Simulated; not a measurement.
We consider wurtzite ZnTe (metastable phase), described by r²SCAN+SOC (PAW).

Numerical settings: plane-wave cutoff 560 eV, 12×12×6 k mesh (along the axes of the cell as run), Fermi–Dirac smearing 0.01 eV, PAW data made under PBE.

Energies at three volumes about the minimum:

```tsv
V (Å³/atom)	E − E_lowest (meV/atom)
28.032	1.82
28.605	0.00
29.177	1.69
```

### Question
Fit a parabola by hand: where is the minimum, and what is the bulk modulus?

### Answer
Slopes: (0.00 − 1.82)/(28.605 − 28.032) = -3.176 and (1.69 − 0.00)/(29.177 − 28.605) = 2.955 meV/Å³. Curvature E″ = 2 × (2.955 − (-3.176))/(29.177 − 28.032) = 10.709 meV/Å⁶. From the middle of the first interval, the slope vanishes at V0 = 28.3185 − (-3.176)/10.709 = 28.615 Å³/atom. B = V0 E″ = 28.615 × 10.709 meV/Å³ × 0.1602 GPa per meV/Å³ = 49.1 GPa. The full Birch–Murnaghan fit to all volumes gives V0 = 28.605 Å³/atom and B0 = 49.1 GPa.

Shape and atoms are relaxed at each volume.

Note: the bulk modulus comes from volumes at which shape and atoms were relaxed.

The program is a first-principles code.
